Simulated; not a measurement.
Element substitutions in Cr

The parent structure is Cr in the bcc (W type) structure (space group Im-3m, No. 229; non-magnetic).

```
CELL_PARAMETERS angstrom
     -1.40711     1.40711     1.40711
      1.40711    -1.40711     1.40711
      1.40711     1.40711    -1.40711
ATOMIC_POSITIONS crystal
  Cr 0.00000 0.00000 0.00000
```

Each row replaces one element on all its sites; cell and atoms are relaxed.

Computed with PBEsol (PAW, no SOC).

```csv
case,shortest interatomic distance,density
base,2.437 Å,7.75 g/cm³
Cr → Mo,?,10.40 g/cm³
Cr → Fe,2.414 Å,?
Cr → Hg,3.148 Å,?
Cr → Lu,3.308 Å,?
```

Problem. Complete the table.

Solution. 
- Cr → Mo, shortest interatomic distance: 2.710 Å
- Cr → Fe, density: 8.57 g/cm³
- Cr → Hg, density: 13.87 g/cm³
- Cr → Lu, density: 10.42 g/cm³

Other magnetic orders, which the real material may have, were not ruled out. Whether these cells are dynamically stable was not tested. As relaxed here, Hg is a hypothetical phase, not in the database extracts checked. For Lu in this form, whether it has been made was not checked. Seeded moments were not kept for the base. Spin-polarised in the final run: Fe; the other runs are not. Real Cr is antiferromagnetic at low temperature and ambient pressure, an order that this cell doesn't hold. This is not the structure that Lu has at room temperature and ambient pressure.
